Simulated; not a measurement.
A bare Au wire along [110], 19 atoms a period, relaxed period 2.809 Å, atoms relaxed at each strain.

| strain | energy (meV a period) | axial force (nN) |
|---|---|---|
| -0.015 | +41.8 | -3.47 |
| +0.015 | +35.4 | +2.68 |

All values below come from PBE (plane waves to 420 eV, PAW). Mesh 1×1×22. No spin polarisation. One-dimensional cell, images about 11 Å apart. An idealised model, cut from the bulk lattice. Only distortions within the start's symmetry and period were free. Values not marked SOC lack spin–orbit coupling. Buckling under compression is shut out by symmetry and the short period. Energies are free energies at a Fermi–Dirac width of 0.05 eV, from the unstrained cell.

Largest distance between nuclei across the axis 11.3 Å.

Problem. Work out the axial stiffness dF/dε in two ways, and what it means for a modulus.

Solution. From the forces: (+2.68 − (-3.47))/0.030 = 205 nN. From the energies: (E₊ + E₋)/(ε² c) = 0.0772 eV/(0.015² × 2.809 Å) = 122.1 eV/Å = 196 nN. The two agree to within 5 %. A modulus needs an area, which is a convention at this size: a disc as wide as the nuclei (11.3 Å) gives 204 GPa, one 2.5 Å wider 137 GPa.
